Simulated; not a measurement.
Functionals compared on the (100) surface of tetragonal PbTiO3 in its 1x1 cell (cut with top plane O + Pb, bottom plane O + Pb), relaxed from an ideal cut (the real face may reconstruct), outermost plane spacing 1.92 Å in the ideal cut (one of several cuts of this face), with 1 Pb, 1 O a cell over the bulk's ratio, in the program (plane waves, PAW). The surface cell is 3.84 x 4.78 Å, with the polar axis in the plane: far more stretched along that axis than the real crystal, a known fault of PBE for this compound. Ionisation potentials are taken from the bulk valence edge, lined up by the potential in the slab's middle. The structure was relaxed with PBE; the other rows are single points on it, each with its references at the same level. Cutoff 420 eV (500 eV for r2SCAN). HSE06 used the coarser mesh 4x3x1.

Model: 17-atom slab, O10Pb4Ti3, 11.5 Å thick at the start, 7x6x1 mesh, Fermi-Dirac 0.025 eV, dipole correction, all atoms relaxed; start symmetry kept, larger cells not searched; no spin, no spin-orbit, no U. These notes are the PBE run's.

| functional | ionisation potential (eV) | rough cost of the single point |
|---|---|---|
| PBE | 4.62 | – |
| LDA | 4.97 | around 100 core-seconds (rough) |
| PBEsol | ? | roughly 100 core-seconds |
| RPBE | 4.48 | very roughly 80 core-seconds |
| r2SCAN | 4.87 | very roughly 2.9 core-minutes |
| HSE06 | 5.23 | about 15 core-minutes (a rough figure) |

**Question.** Complete the blanks.

**Answer.** 
- PBEsol, ionisation potential (eV): 4.68

The program is an electronic-structure code.
